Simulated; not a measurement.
What uniaxial strain ε_zz = +2.25 % does to CdGa2Se4

The parent structure is CdGa2Se4 (space group I-4, No. 82; a = 5.868 Å, c = 10.979 Å). Axes: x, y, z lie along a, b, c of the conventional cell.

Perturbation: the cell is stretched by 2.25 % along z with no lateral relaxation; the atoms relax in the strained cell.

Level of theory: PBE, no spin-orbit coupling. Settings: 8×8×8 k-points, 0.05 eV Fermi–Dirac smearing.

| quantity | base | changed | shift |
|---|---|---|---|
| volume per atom | 27.00 Å³ | 27.61 Å³ | +0.61 Å³ |
| space group | I-4 (No. 82) | I-4 (No. 82) | – |
| energy relative to the base (free energy F) | 0 meV/atom | +2.0 meV/atom | +2.0 meV/atom |
| pressure (mean of the normal stresses, compression positive) | -0.01 GPa | -0.71 GPa | -0.708 GPa |
| band gap | 1.34 eV | 1.29 eV | -0.056 eV |
| gap character | direct at Γ | direct at Γ | – |
| width of the top valence band | 0.69 eV | 0.63 eV | -0.06 eV |
| electron mass | 0.17 mₑ along c, 0.13 mₑ across (at Γ) | 0.16 mₑ along z, 0.13 mₑ across (at Γ) | – |
| valence-band top at Γ (three highest levels, from the VBM) | 0.00, 0.00, -0.08 eV | 0.00, 0.00, -0.09 eV | – |
| largest internal atomic displacement | – | 0.023 Å | – |
| stress (xx, yy, zz, yz, xz, xy; compression positive) | – | (-0.54, -0.54, -1.05, 0.00, 0.00, 0.00) GPa | – |

Masses are band curvatures over ±0.01 Å⁻¹ around the edge. Stability against distortions was not tested.
